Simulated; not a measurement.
SnO: stress against strain

SnO (litharge, P4/nmm, 16.180 Å³/atom at rest, c along z) under a strain ε along a (axis x), the other axes held. PBEsol-D3(BJ) in a plane-wave DFT program (PAW, default set), 420 eV, 15×15×13 Γ-centred mesh, Fermi-Dirac smearing 0.10 eV; ions are relaxed within the symmetry of each cell. Stress is positive for a compressed cell.

Here s stands for strain and y for stress xx.

```
strain (%)  stress xx (GPa)
----------  ---------------
-1.20                  1.27
-0.60                  0.62
0.00                   0.00
0.60                  -0.61
1.20                  -1.21
3.00                      ?
```

Question: Using a straight line, estimate the missing y at s = 3.00 from the other rows, showing the fit.

Answer: Means: s 0, y 0.014. About the means, the sum of products is -3.7140 and the sum of squares of s is 3.6000; the slope is their ratio. Least squares gives y = 0.014 - 1.0317·s. Residuals (row less fit): 0.018, -0.013, -0.014, -0.005, 0.014; standard error 0.017 (degrees of freedom: 3). The slope gives the elastic constant C11 = 103 ± 0.9 GPa. At the withheld row, y = 0.014 - 1.0317 × 3.0 = -3.081 GPa. The calculation gives -2.94 GPa, 0.141 GPa above the prediction (3.3 % of the range of y in the table). The row lies outside the fitted rows, so this is an extrapolation. From the scatter of the fitted rows alone, a prediction at this place has a standard error of 0.034 GPa, so the miss is 4.1 times that.

One order more, fitted to all 11 runs of the series, follows each within 0.01, so the miss is the next term of a smooth law. This level leaves no gap over 0.05 eV at strain -1.20, -0.60, 0.00, 0.60, 1.20, 3.00, where the mesh may be coarse. Rows are the converged runs of the series near zero and its far end; series whose fitted rows scatter by over a few per cent of the range, as at a crossing or softening among them, aren't shown in this form. Most that stay on the fit to the last digits aren't either.
